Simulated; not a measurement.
Localised support functions against plane waves: zinc-blende SiC [110] wire, round, 0.83 nm across, 6 periods a cell, H-ended

Si48C48H60, 156 atoms, zone centre alone, PBE, plane waves to 420 eV and support functions on the grid of that cutoff, one geometry. The plane waves are a finite basis too, so a negative energy difference is possible. Rule: support functions less plane waves on one geometry. No spin-orbit coupling.

```json
[
 {"pair": "support functions, medium against plane waves", "free energy, first less second (meV/atom)": "-2.15", "force difference, rms (meV/Å)": "3.6", "largest (meV/Å)": "9.8", "gaps (eV)": "3.114 / 3.114", "cost of the first against the second (rough)": "5"}
]
```
